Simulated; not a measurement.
CdO under a change: 2 layers

The reference is CdO in the rock salt structure (space group Fm-3m, No. 225; a = 4.7060 Å). Axes: x, y, z lie along the cube axes.

It is then changed as follows: a free-standing slab of 2 layers (4 atoms, 2 a layer) is cut normal to the z axis, with 15 Å of vacuum and the in-plane cell held at bulk.

Computed with r2SCAN, PAW, 500 eV (no SOC). k-mesh 10×10×1 (Γ-centred); smearing 0.05 eV (Fermi–Dirac), for the changed cell.

Layer's space group (with vacuum): P4/nmm (No. 129)
Shortest interatomic distance: 2.337 Å (base 2.353 Å)
Band gap: 0.43 eV (uncertain: the Fermi level lies in a band; the base alone) (base 0.10 eV)
Excess energy per area of both faces (slab less bulk energy over the cell's area: twice a surface energy): 1.53 J/m² (uncertain by up to 0.06 J/m²)
Thickness between the outermost nuclei: 2.36 Å

The excess energy carries the mismatch between the slab's and the bulk's meshes. No phonon test of stability was made. A zero or small gap of CdO can be the functional's error rather than a property of the material.
